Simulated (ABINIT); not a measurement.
**Several settings converged on CuZn (P4mm, 2 atoms in the cell)**

```
CELL_PARAMETERS angstrom
      2.94115     0.00000     0.00000
      0.00000     2.94115     0.00000
      0.00000     0.00000     2.94115
ATOMIC_POSITIONS crystal
  Zn 0.50000 0.50000 0.51700
  Cu 0.00000 0.00000 0.00000
```

Base method: PBE, PAW (JTH v2.0 PBE PAW) (plane waves; ABINIT).

Base settings: pseudos = [Zn.GGA_PBE-JTH.xml, Cu.GGA_PBE-JTH.xml]; ecut = 30 Ha; pawecutdg = 60 Ha; pawxcdev = 0; occopt = 7; tsmear = 0.1 eV; ngkpt = 5 5 5; nshiftk = 1; shiftk = 0 0 0; potentials = JTH v2.0 PBE PAW.

The count of work is k-points × plane waves × bands × iterations; it is no time. Core times come from one kind of shared machine, to one figure; runs under 30 s give none.

**The k-point mesh**

The second cell is the first with its lattice scaled by 0.98.

Only quantities that move along the ladder and can be compared are tabulated.

```csv
ngkpt,free energy less the last step's (meV/atom),energy of the compressed cell less the first (meV/atom),pressure (GPa),largest difference of a force vector from the last step's (eV/Å),count of work / last,core time / last (rough)
2 2 2,81.27,14.17,-1.48,0.020,0.045,–
4 4 4,-21.10,28.92,1.54,0.022,0.32,0.3
5 5 5,0.93,36.49,3.20,0.002,0.27,0.3
6 6 6,45.29,35.13,3.01,0.020,0.82,0.7
8 8 8,0.00,34.42,2.78,0.000,1.0,1
```

Coarsest ngkpt that holds the free energy within 5 meV/atom: not settled: the last two steps still differ by 45 meV/atom, over half the tolerance, so the ladder does not show it.

Coarsest ngkpt that holds the forces within 0.01 eV/Å: not settled: the last two steps still differ by 0.020 eV/Å, over half the tolerance, so the ladder does not show it.

Coarsest ngkpt that holds the pressure within 1 GPa of the last step, with all finer ones: 5 5 5, at 0.27 of the last step's count of work and about 0.3 of the last step's time; the step before is off by 1.2 GPa.

**Shifted k-point meshes**

In this ladder: shiftk = 0.5 0.5 0.5.

Only quantities that move along the ladder and can be compared are tabulated.

```tsv
ngkpt	free energy less the last step's (meV/atom)	pressure (GPa)	largest difference of a force vector from the last step's (eV/Å)	count of work / last	core time / last (rough)
2 2 2	1232.93	10.25	0.015	0.021	0.2
4 4 4	93.64	4.58	0.003	0.13	0.3
6 6 6	-42.63	2.26	0.006	0.45	0.7
8 8 8	0.00	2.51	0.000	1.0	1
```

Coarsest ngkpt that holds the pressure within 0.5 GPa of the last step, with all finer ones: 6 6 6, at 0.45 of the last step's count of work; the step before is off by 2.1 GPa.

Coarsest ngkpt that holds the free energy within 5 meV/atom: not settled: the last two steps still differ by 43 meV/atom, over half the tolerance, so the ladder does not show it.

Coarsest ngkpt that holds the forces within 0.01 eV/Å: not settled: the last two steps still differ by 0.006 eV/Å, over half the tolerance, so the ladder does not show it.

**The k-point mesh at a smearing width of 0.02 eV**

In this ladder: tsmear = 0.02 eV.

Only quantities that move along the ladder and can be compared are tabulated.

```tsv
ngkpt	free energy less the last step's (meV/atom)	pressure (GPa)	largest difference of a force vector from the last step's (eV/Å)	count of work / last	core time / last (rough)
4 4 4	-25.70	1.54	0.024	0.16	0.2
6 6 6	39.46	3.24	0.024	0.31	0.4
7 7 7	-10.76	2.33	0.010	0.27	0.2
10 10 10	0.00	2.48	0.000	1.0	1
```

Coarsest ngkpt that holds the free energy within 5 meV/atom: not settled: the last two steps still differ by 11 meV/atom, over half the tolerance, so the ladder does not show it.

Coarsest ngkpt that holds the pressure within 0.5 GPa of the last step, with all finer ones: 7 7 7, at 0.27 of the last step's count of work and about 0.2 of the last step's time; the step before is off by 0.76 GPa.

On the base run: the starting cell has typed, rounded lattice constants, without a prior relaxation at this level. Its lattice was rescaled by up to half a per cent. One atom was moved a little off its site on purpose. Spin polarisation is off. In the base run, with a pressure of about 3 GPa the cell is away from its equilibrium volume at this level. Without a gap this mesh is coarse (it stands for a supercell whose shortest vector is 15 Å).
